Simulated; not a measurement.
Cell and atoms of amorphous germanium (Ge40):

```
Ge
1.0
    9.69437     0.00000     0.00000
    0.00000     9.69437     0.00000
    0.00000     0.00000     9.69437
Ge
40
Cartesian
  1.89932   2.82449   0.50587
  3.21518   8.54959   5.83217
  7.43434   2.70987   6.00445
  0.27746   8.98807   1.91702
  6.13793   8.26932   0.63809
  9.20200   5.77839   8.24915
  5.01926   2.69082   6.96360
  9.66574   3.76200   1.81559
  1.81520   4.91548   5.21373
  6.44891   4.40269   4.24725
  7.92611   2.44139   0.41473
  8.26049   9.58774   0.15252
  2.77988   5.76739   2.93245
  6.83658   6.15853   9.11586
  3.13282   6.17500   7.08023
  5.38766   1.97658   0.88172
  8.92303   3.29279   7.94370
  0.48883   9.26720   8.20600
  2.35420   0.62264   1.56872
  6.79686   8.27405   6.67741
  9.59193   0.55066   4.02725
  6.51637   8.10936   3.16565
  4.78300   0.11178   7.42769
  8.18745   6.25687   3.56794
  4.77659   4.80147   8.40656
  9.67005   3.12437   4.36933
  9.32812   6.50168   5.80629
  2.75802   2.54472   5.84858
  1.33983   1.95117   7.89978
  3.94094   8.03704   3.35011
  7.24457   0.33612   4.74580
  1.73441   7.13110   9.10062
  6.57892   4.48872   1.50426
  5.31150   6.60483   5.27778
  3.79384   8.94035   9.59613
  0.70830   8.73025   5.81820
  0.58295   6.39094   1.75968
  3.51088   1.02902   3.81789
  5.80856   1.96339   3.40557
  3.88002   4.23607   1.04482
```

All values below come from PBE, scalar-relativistic without spin-orbit coupling (plane waves to 420 eV, PAW). Neutral PBE cell, which sets geometry, pressure and energy: sampling: a 2×2×2 Γ-centred mesh; Fermi-Dirac width 0.05 eV; no spin polarisation.

It comes from a melt-quench run on a machine-learned potential (CHGNet), relaxed afterwards by DFT. The hot cell started wider than the set density and was brought back towards it in steps. It is the lowest in DFT energy of 4 quenches. It is a model cell: composition and starting density were chosen by hand, and all elements were melted together. No dispersion term was used. A short ab initio anneal came between quench and relaxation. Its density started from a set value of 5.29 and ended at 5.29 g/cm³. The simulated quench (nominally 32 K/ps over its main leg) is rapid and tends to freeze in more defects than a deposited or slowly cooled glass has. A cell of this size samples the disorder only roughly. The volume was held where the preparation left it. Cycles of charging after that relaxation rearranged its atoms.

Q: Give the pressure, the energy against reference phases and the spacing of the highest filled and lowest empty levels.

A: 
* **Pressure on a 2×2×2 Γ-centred mesh**: -0.28 GPa
* **Largest force and stress component on that mesh (the relaxation ran on one k-point at (1/4, 1/4, 1/4))**: 0.37 eV/Å and 1.1 GPa
* **Energy relative to germanium (lowest mix at this level among the phases computed, not always the ambient ones)**: 0.245 eV/atom
* **Gap on a 2×2×2 Γ-centred mesh (PBE)**: none; the bands overlap by 0.27 eV

Q: At PBE and the zone centre, how localised are the states just below and above the Fermi level (participation number: the atoms over which a state spreads)?

A: The highest filled state is spread over 33.3 atoms' worth, largest on Ge7, with weights by element (charge in smoothed Voronoi cells) Ge 1.00. The lowest empty state is spread over 28.0 atoms' worth, largest on Ge37, with weights by element (charge in smoothed Voronoi cells) Ge 1.00.

The levels at the Fermi energy are partly filled. A closed spacing in one fast-quenched cell at PBE doesn't show the material to be a metal.

Bonds are counted up to Ge-Ge 2.85 Å.

Ahead of the cycles of charging, a PBE run started with 1 μB on atoms that lack a bond or may hold spare charge lost its moments; other starts weren't tried.
